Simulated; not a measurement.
Start from a 15-atom supercell of Bi$_{2}$Te$_{3}$ in the Bi2Te3 type structure (space group R-3m, No. 166; a = 4.387 Å, c = 30.286 Å (hexagonal axes)) at its relaxed geometry.

Level of theory: PBE-D3(BJ) (PAW; 420 eV plane waves; spin-orbit coupling left out).

Base values:

The pressure is 0.0 GPa.

Now apply this change: one Te atom in the middle of a quintuple layer (the Te site with six Bi neighbours) is replaced by Bi, atoms relaxed at fixed cell, starting from a slightly rattled geometry.

### Question
Estimate the effect on the pressure.

### Answer
The pressure goes from zero to -0.3 GPa.

### Question
Estimate the effect on the largest displacement of a host atom from its site in the perfect cell.

### Answer
The largest displacement of a host atom from its site in the perfect cell is 0.08 Å.

In so small a cell the defect repeats every few ångströms: this is an ordered compound, not a dilute defect. A case with no gap was solved on a k-mesh chosen for an insulator, which is coarse for it. Starting moments died away, wholly or in part, for Bi on a Te site (antisite); another magnetic solution may exist. The defect cell is spin-polarised and ends with 0.0 μB.
